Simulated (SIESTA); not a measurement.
Worked example: self-consistent single point of LiAsF6 (P1, 8 atoms in the cell) in SIESTA.

Level of theory: GGA PBEsol, numerical atomic orbitals DZP, PseudoDojo PBEsol standard norm-conserving potentials (rewritten from UPF to PSML) (SIESTA 5.4.2).

The change in words: atoms moved at random. Reference geometry:
```yaml
crystal:
  lattice:
    - [2.47442, 1.42860, 4.37938]
    - [-2.47442, 1.42860, 4.37938]
    - [0.00000, -2.85721, 4.37938]
  atoms:
    - { symbol: Li, position: [0.50000, 0.50000, 0.50000] }
    - { symbol: As, position: [0.00000, 0.00000, 0.00000] }
    - { symbol: F, position: [0.88810, 0.64998, 0.22923] }
    - { symbol: F, position: [0.11190, 0.35002, 0.77077] }
    - { symbol: F, position: [0.22923, 0.88810, 0.64998] }
    - { symbol: F, position: [0.77077, 0.11190, 0.35002] }
    - { symbol: F, position: [0.64998, 0.22923, 0.88810] }
    - { symbol: F, position: [0.35002, 0.77077, 0.11190] }
```

Reference input (self-consistent single point, DFT, GGA PBEsol, numerical atomic orbitals DZP, PseudoDojo PBEsol standard norm-conserving potentials (rewritten from UPF to PSML)): XC.functional = GGA; XC.authors = PBEsol; potentials = PseudoDojo PBEsol standard; PAO.BasisSize = DZP; PAO.EnergyShift = 0.01 Ry; MeshCutoff = 400 Ry; kgrid.MonkhorstPack = 4 4 4; OccupationFunction = FD; ElectronicTemperature = 10 K; PAO.Polarization.NonPerturbative = true; MaxSCFIterations = 150; SCF.Mixer.Method = Broyden. This run's input differs from it in these lines:

```diff
@@ -19,10 +19,10 @@
 %block AtomicCoordinatesAndAtomicSpecies
-     0.000000000   -0.000000500    6.569067000  1
-     0.000000000    0.000000000    0.000000000  2
-     0.589215599    1.542346015    7.739705395  3
-    -0.589215599   -1.542347015    5.398428605  3
-    -1.630319129   -0.260898209    7.739705395  3
-     1.630319129    0.260897209    5.398428605  3
-     1.041103529   -1.281449573    7.739705395  3
-    -1.041103529    1.281448573    5.398428605  3
+    -0.072116883    0.023652916    6.598667216  1
+    -0.050856693   -0.054882731   -0.005369117  2
+     0.619962705    1.613867706    7.821043583  3
+    -0.583950040   -1.515477805    5.386280210  3
+    -1.618387490   -0.271755606    7.691260716  3
+     1.621292456    0.188321203    5.379864422  3
+     1.054547037   -1.273713675    7.745499312  3
+    -0.970488617    1.289983064    5.366218280  3
 %endblock AtomicCoordinatesAndAtomicSpecies
```

The program printed (abridged):

```
        iscf     Eharris(eV)        E_KS(eV)     FreeEng(eV)     dDmax    Ef(eV) dHmax(eV)
   scf:    1    -7066.385868    -7081.183887    -7081.183887  1.644652 -5.928272 15.221197
   scf:    2    -7086.798344    -7084.220719    -7084.220719  0.090562 -5.891246  9.373803
   scf:    3    -7086.268631    -7085.760165    -7085.760165  0.165324 -5.913546  0.952565
   scf:    4    -7085.802021    -7085.812974    -7085.812974  0.048397 -6.073500  0.857780
   scf:    5    -7085.832943    -7085.825793    -7085.825793  0.013685 -6.105404  0.219209
   [... 2 lines left out ...]
   scf:    8    -7085.827256    -7085.827236    -7085.827236  0.000788 -6.261807  0.004029
   scf:    9    -7085.827239    -7085.827237    -7085.827237  0.000136 -6.262277  0.001647
   scf:   10    -7085.827238    -7085.827238    -7085.827238  0.000033 -6.262026  0.001314
   scf:   11    -7085.827238    -7085.827238    -7085.827238  0.000020 -6.261789  0.000981
SCF Convergence by DM+H criterion
max |DM_out - DM_in|         :     0.0000203349
max |H_out - H_in|      (eV) :     0.0009808209
SCF cycle converged after 11 iterations

Using DM_out to compute the final energy and forces

siesta: E_KS(eV) =            -7085.8272

siesta: E_KS - E_eggbox =     -7085.8272

siesta: Atomic forces (eV/Ang):
     1   -0.023286   -0.027276   -0.105579
     2    1.757897    4.296432    2.947469
     3    1.640961   -3.805073   -3.029866
     4   -0.126607   -0.218879    0.174565
     5   -0.328803   -0.009176    0.284270
     6   -0.503767   -0.480840    0.816499
     7   -1.868868    0.112465   -1.293148
     8   -0.544996    0.129971    0.204664
   Tot    0.002531   -0.002375   -0.001126
   Max    4.296432
   Res    1.627490    sqrt( Sum f_i^2 / 3N )
   Max    4.296432    constrained

   [... lines left out ...]
siesta: FreeEng =     -7085.827238
   [... lines left out ...]
siesta:    -0.014923    0.023114    0.005792
siesta:     0.023111   -0.034524   -0.031761
siesta:     0.005792   -0.031761   -0.034894

siesta: Cell volume =         92.885696 Ang**3

siesta: Pressure (static):
siesta:                Solid            Molecule  Units
siesta:           0.00030620          0.00158168  Ry/Bohr**3
siesta:           0.02811369          0.14522354  eV/Ang**3
siesta:          45.04310436        232.67375929  kBar
```

The run converged in 11 iterations. Against the reference run the free energy goes up by 54.1 meV/atom, the pressure goes from 3.18 to 4.50 GPa, the largest force goes from 1.010 to 5.499 eV/Å and the gap on the mesh goes from 4.746 to 4.377 eV.

The starting cell comes from a database of computed structures (which also holds hypothetical and non-ambient phases and stackings), without a prior relaxation at this level. Its lattice was rescaled by a random factor within 2.5 % of one. For this run, on top of that: atoms moved at random. Values carry the incompleteness of an atom-centred basis. With a pressure of about 5 GPa the cell is away from its equilibrium volume at this level. Forces in this geometry exceed 1 eV/Å.
